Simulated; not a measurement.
## A computed series for AlAs: response to strain

Start from AlAs in the wurtzite structure (space group P6_3mc, No. 186; a = 4.0414 Å, c = 6.6438 Å; a model cell, its experimental status unchecked). Axes: x lies along a and z along c of the hexagonal cell.

Strains are applied to the cell and any free atomic positions relax; under biaxial strain the out-of-plane vector relaxes too.

Calculations: PBE (plane waves to 420 eV, PAW, no SOC).

Notes on the quantities. in-plane stress: mean in-plane stress (compression positive).

| case | volume per atom | in-plane stress |
|---|---|---|
| base | 23.49 Å³ | – |
| biaxial strain −1.05 %, plane normal [001], relaxed out of plane | 23.11 Å³ | +1.7 GPa |
| biaxial strain +4.29 %, plane normal [001], relaxed out of plane | (withheld) | -5.7 GPa |
| biaxial strain +4.36 %, plane normal [001], relaxed out of plane | 25.14 Å³ | -5.7 GPa |

Problem. Fill in the withheld entries from the trend.

Solution. 
- biaxial strain +4.29 %, plane normal [001], relaxed out of plane, volume per atom: 25.11 Å³

No phonon test of stability was made. This is not the structure that AlAs has at room temperature and ambient pressure.

The program is a first-principles code.
